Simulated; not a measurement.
Start from CdS in the wurtzite structure (space group P6_3mc, No. 186; a = 4.196 Å, c = 6.830 Å). Axes: x lies along a and z along c of the hexagonal cell.

The values are results of PBE, scalar-relativistic without spin-orbit coupling, not measurements.

Base values:

* **Electron mass**: 0.12 mₑ along c, 0.13 mₑ across (at Γ)
* **Shortest interatomic distance**: 2.565 Å

The change: a pure shear with ε_xz = ε_zx = 0.0200; the atoms relax in the strained cell.

What does the calculation give for the electron mass after the change?

The electron mass changes from 0.12 mₑ along c, 0.13 mₑ across (at Γ) to 0.12 mₑ along z, 0.13 mₑ across (at Γ).

What does the calculation give for the largest internal atomic displacement after the change?

The largest internal atomic displacement amounts to 0.014 Å.

What happens to the shortest interatomic distance?

The shortest interatomic distance drops by 0.003 Å, from 2.565 Å to 2.562 Å.

The levels and masses belong to the bands next to the band gap. Effective masses come from finite differences of ±0.01 Å⁻¹. Whether these cells are dynamically stable was not tested.
